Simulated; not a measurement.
Cubic perovskite CsPbF3, treated with r²SCAN+SOC (plane waves, PAW).

Numerical settings: plane-wave cutoff 560 eV, 8×8×8 k mesh, Fermi–Dirac smearing 0.01 eV, PAW data made under PBE.

Properties against volume:

| V (Å³/atom) | P (GPa) | direct gap at Γ (eV) | smallest gap on the k mesh (eV) |
|---|---|---|---|
| 21.173 | 3.30 | 8.910 | 1.784 |
| 21.623 | 2.07 | 8.876 | 1.882 |
| 22.074 | 0.97 | 8.842 | 1.973 |
| 22.524 | 0.00 | 8.793 | 2.057 |
| 22.975 | -0.87 | 8.674 | 2.136 |
| 23.425 | -1.64 | 8.559 | 2.208 |
| 23.875 | -2.33 | 8.449 | 2.275 |

The fundamental gap (2.06 eV at the equilibrium volume, with added k points) lies elsewhere than Γ–Γ.

The program is a first-principles code.
